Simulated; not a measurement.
**A computed series for Ag3SI: pressure series**

Consider Ag3SI in the anti-perovskite structure (space group Pm-3m, No. 221; a = 4.869 Å).

Cell and atoms are relaxed at each pressure.

All numbers come from PBEsol (PAW, no spin-orbit coupling).

```json
[
 {"pressure (GPa)": "-2", "volume per atom (Å³/atom)": "23.964"},
 {"pressure (GPa)": "-1", "volume per atom (Å³/atom)": "23.496"},
 {"pressure (GPa)": "0", "volume per atom (Å³/atom)": "23.081"},
 {"pressure (GPa)": "0.3", "volume per atom (Å³/atom)": "22.966"},
 {"pressure (GPa)": "0.7", "volume per atom (Å³/atom)": "?"},
 {"pressure (GPa)": "3", "volume per atom (Å³/atom)": "22.059"},
 {"pressure (GPa)": "5", "volume per atom (Å³/atom)": "21.510"},
 {"pressure (GPa)": "7.5", "volume per atom (Å³/atom)": "20.923"},
 {"pressure (GPa)": "10", "volume per atom (Å³/atom)": "20.416"}
]
```

Q: Fit the third-order Birch–Murnaghan form P(V) = (3B₀/2)[(V₀/V)^(7/3) − (V₀/V)^(5/3)]·[1 + (3/4)(B₀′ − 4)((V₀/V)^(2/3) − 1)] (squares taken in P) to the rows shown and predict the withheld row.

A: Least squares on the printed values gives V₀ = 23.081 Å³/atom, B₀ = 58.8 GPa, B₀′ = 5.3; this predicts 22.816 Å³/atom, and the run gives 22.817 Å³/atom, in agreement.

Load acts through the strain it causes; cell and atoms are relaxed under it. Stability against distortions was not tested. Competing high-pressure phases were not computed.
